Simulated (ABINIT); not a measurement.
ABINIT run on TlBr (Pm-3m, 2 atoms in the cell): self-consistent single point.

Method of the run: PBE, spin-orbit coupling, norm-conserving pseudopotentials (PseudoDojo nc-fr-04 PBE standard) (plane waves; ABINIT).

```yaml
crystal:
  lattice:
    - [3.99000, 0.00000, 0.00000]
    - [0.00000, 3.99000, 0.00000]
    - [0.00000, 0.00000, 3.99000]
  atoms:
    - { symbol: Tl, position: [0.00000, 0.00000, 0.00000] }
    - { symbol: Br, position: [0.50000, 0.50000, 0.50000] }
```

Reference input (self-consistent single point, DFT, PBE, plane waves, norm-conserving pseudopotentials (PseudoDojo nc-sr-05 PBE standard)): pseudos = [Tl.upf, Br.upf]; ecut = 30 Ha; occopt = 3; tsmear = 0.02 eV; ngkpt = 8 8 8; nshiftk = 1; shiftk = 0 0 0; potentials = PseudoDojo nc-sr-05 PBE standard; nband = 15; kptopt = 1; nstep = 100; tolvrs = 1e-12. This run's input differs from it in these lines:

```diff
@@ -1,2 +1,2 @@
-# TlBr, PseudoDojo nc-sr-05 PBE standard
+# TlBr, PseudoDojo nc-fr-04 PBE standard
 pp_dirpath "./"
@@ -16,6 +16,8 @@
       Angstrom
-ecut 30 Ha
+ecut 31 Ha
+nspinor 2
+nspden 1
 occopt 3
 tsmear 0.02 eV
-nband 15
+nband 34
 kptopt 1
```

Its files differ too (potentials: PseudoDojo nc-sr-05 PBE standard → PseudoDojo nc-fr-04 PBE standard).

Output, abridged:

```
--- !BeginCycle
solver: {iscf: 7, nstep: 100, nline: 4, wfoptalg: 0, }
tolerances: {tolvrs: 1.00E-12, }
...

     iter   Etot(hartree)      deltaE(h)  residm     vres2
 ETOT  1  -76.350729069641    -7.635E+01 9.795E-02 9.302E+01
 ETOT  2  -76.452407628172    -1.017E-01 1.888E-02 9.325E+00
 ETOT  3  -76.454769319381    -2.362E-03 5.952E-03 3.060E-01
 ETOT  4  -76.454790897687    -2.158E-05 2.793E-03 2.755E-02
 ETOT  5  -76.454792961255    -2.064E-06 1.911E-03 8.599E-04
 ETOT  6  -76.454793168493    -2.072E-07 1.123E-03 9.953E-05
 ETOT  7  -76.454793183644    -1.515E-08 8.879E-04 1.078E-06
 ETOT  8  -76.454793183817    -1.723E-10 7.943E-04 2.939E-08
 ETOT  9  -76.454793183820    -3.013E-12 5.602E-04 2.390E-10
 ETOT 10  -76.454793183821    -1.492E-12 4.404E-04 9.134E-13
 At SCF step   10       vres2   =  9.13E-13 < tolvrs=  1.00E-12 =>converged.

 Cartesian components of stress tensor (hartree/bohr^3)
  sigma(1 1)= -2.89462436E-05  sigma(3 2)=  0.00000000E+00
  sigma(2 2)= -2.89462436E-05  sigma(3 1)=  0.00000000E+00
  sigma(3 3)= -2.89462436E-05  sigma(2 1)=  0.00000000E+00

 ----iterations are completed or convergence reached----

 reduced coordinates (array xred) for    2 atoms
       0.000000000000      0.000000000000      0.000000000000
       0.500000000000      0.500000000000      0.500000000000
 cartesian forces (eV/Angstrom) at end:
    1     -0.00000000000000    -0.00000000000000    -0.00000000000000
    2     -0.00000000000000    -0.00000000000000    -0.00000000000000
 frms,max,avg= 0.0000000E+00 0.0000000E+00   0.000E+00  0.000E+00  0.000E+00 e/A
   [... lines left out ...]
 Fermi (or HOMO) energy (hartree) =   0.10807   Average Vxc (hartree)=  -0.33735
 Fermi (or HOMO) energy (eV) =   2.94087   Average Vxc (eV)=  -9.17964
   [... lines left out ...]
total_energy        : -7.64547931838211E+01
total_energy_eV     : -2.08044072526187E+03
band_energy         : -3.73020579039654E+00
...

-Cartesian components of stress tensor (GPa)         [Pressure=  8.5163E-01 GPa]
- sigma(1 1)= -8.51627745E-01  sigma(3 2)=  0.00000000E+00
- sigma(2 2)= -8.51627745E-01  sigma(3 1)=  0.00000000E+00
- sigma(3 3)= -8.51627745E-01  sigma(2 1)=  0.00000000E+00

 Calculation completed.
```

The run converged in 10 iterations. Against the reference run the pressure goes from 0.97 to 0.85 GPa and the gap on the mesh goes from 1.884 to 1.283 eV.

The starting cell has typed, rounded lattice constants, without a prior relaxation at this level.

Cost on one core of a shared machine: roughly 9 min.
